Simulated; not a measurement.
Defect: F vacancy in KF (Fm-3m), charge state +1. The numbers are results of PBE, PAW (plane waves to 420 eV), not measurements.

Settings: 64 host sites, the relaxed PBE lattice, the Γ point alone, smearing 0.01 eV, spin-restricted, no image-charge correction. Energies are static. The charge state is imposed; whether it is stable for some Fermi level was not computed. Forms of the defect that were not tried may lie lower.

Barriers: single points on a 2×2×2 k-point mesh shifted by half a step at the bands' geometries.

Relaxed starting cell (atoms counted from 1):

```
CELL_PARAMETERS angstrom
     10.84120     0.00000     0.00000
      0.00000    10.84120     0.00000
      0.00000     0.00000    10.84120
ATOMIC_POSITIONS crystal
  K  0.98209 0.00012 0.00021
  K  0.99631 0.00014 0.50015
  K  0.99638 0.50007 0.00023
  K  0.99812 0.50012 0.50028
  K  0.51638 0.00003 0.00003
  K  0.50229 0.00008 0.50011
  K  0.50232 0.50009 0.00019
  K  0.50075 0.50006 0.50015
  F  0.24936 0.00008 0.50016
  F  0.24934 0.50006 0.00020
  F  0.24943 0.50007 0.50026
  F  0.74916 0.00008 0.00019
  F  0.74933 0.00010 0.50014
  F  0.74937 0.50008 0.00023
  F  0.74944 0.50009 0.50022
  K  0.99868 0.25076 0.25085
  K  0.99889 0.25075 0.74962
  K  0.99859 0.74945 0.25092
  K  0.99877 0.74952 0.74967
  K  0.50000 0.25062 0.25075
  K  0.50002 0.25072 0.74952
  K  0.49991 0.74946 0.25083
  K  0.49999 0.74941 0.74955
  F  0.24934 0.24470 0.24482
  F  0.24947 0.24474 0.75558
  F  0.24926 0.75538 0.24486
  F  0.24939 0.75554 0.75562
  F  0.74935 0.24875 0.24885
  F  0.74945 0.24881 0.75150
  F  0.74928 0.75141 0.24890
  F  0.74939 0.75146 0.75154
  K  0.24915 0.00007 0.26737
  K  0.24931 0.00004 0.73296
  K  0.24933 0.49999 0.25324
  K  0.24942 0.50016 0.74732
  K  0.74913 0.00009 0.25306
  K  0.74934 0.00015 0.74721
  K  0.74929 0.50009 0.25149
  K  0.74944 0.50009 0.74895
  F  0.00455 0.00011 0.24478
  F  0.00468 0.00016 0.75553
  F  0.00065 0.50010 0.24889
  F  0.00076 0.50016 0.75158
  F  0.49378 0.00003 0.24474
  F  0.49401 0.00009 0.75549
  F  0.49798 0.50005 0.24885
  F  0.49809 0.50010 0.75151
  K  0.24936 0.26723 0.00021
  K  0.24942 0.25305 0.50021
  K  0.24927 0.73287 0.00033
  K  0.24934 0.74708 0.50019
  K  0.74930 0.25300 0.00016
  K  0.74940 0.25138 0.50021
  K  0.74927 0.74715 0.00019
  K  0.74935 0.74881 0.50025
  F  0.00468 0.24472 0.00021
  F  0.00077 0.24879 0.50022
  F  0.00465 0.75553 0.00026
  F  0.00071 0.75149 0.50027
  F  0.49398 0.24473 0.00016
  F  0.49809 0.24874 0.50014
  F  0.49394 0.75539 0.00020
  F  0.49801 0.75141 0.50020
```
Cell charge +1.

End state 1 differs by these moves (Å; atoms that move under 0.08 Å are left out):

```json
[
 {"atom": "1", "element": "K", "Δx": "0.18", "Δy": "0.00", "Δz": "0.00"},
 {"atom": "5", "element": "K", "Δx": "-0.18", "Δy": "0.00", "Δz": "0.00"},
 {"atom": "9", "element": "F", "Δx": "0.00", "Δy": "-0.06", "Δz": "0.05"},
 {"atom": "10", "element": "F", "Δx": "0.00", "Δy": "0.05", "Δz": "-0.06"},
 {"atom": "19", "element": "K", "Δx": "-0.18", "Δy": "0.00", "Δz": "0.00"},
 {"atom": "23", "element": "K", "Δx": "0.18", "Δy": "0.00", "Δz": "0.00"},
 {"atom": "25", "element": "F", "Δx": "0.00", "Δy": "0.05", "Δz": "-0.06"},
 {"atom": "26", "element": "F", "Δx": "0.00", "Δy": "-0.06", "Δz": "0.05"},
 {"atom": "27", "element": "F", "Δx": "0.00", "Δy": "2.59", "Δz": "2.59"},
 {"atom": "32", "element": "K", "Δx": "0.00", "Δy": "0.02", "Δz": "-0.19"},
 {"atom": "33", "element": "K", "Δx": "0.00", "Δy": "0.18", "Δz": "0.18"},
 {"atom": "35", "element": "K", "Δx": "0.00", "Δy": "-0.19", "Δz": "0.02"},
 {"atom": "41", "element": "F", "Δx": "0.00", "Δy": "-0.07", "Δz": "-0.06"},
 {"atom": "45", "element": "F", "Δx": "0.00", "Δy": "-0.06", "Δz": "-0.06"},
 {"atom": "48", "element": "K", "Δx": "0.00", "Δy": "-0.19", "Δz": "0.03"},
 {"atom": "50", "element": "K", "Δx": "0.00", "Δy": "0.18", "Δz": "0.18"},
 {"atom": "51", "element": "K", "Δx": "0.00", "Δy": "0.03", "Δz": "-0.19"},
 {"atom": "58", "element": "F", "Δx": "0.00", "Δy": "-0.07", "Δz": "-0.07"},
 {"atom": "62", "element": "F", "Δx": "0.00", "Δy": "-0.06", "Δz": "-0.06"}
]
```

What is the computed forward and backward barriers to end state 1 (PBE, PAW)?

forward 0.64 eV, backward 0.64 eV; at the saddle point atom 27 has neighbours 2 K at 2.38, 2 K at 2.88 Å. The program found a first-order saddle point.
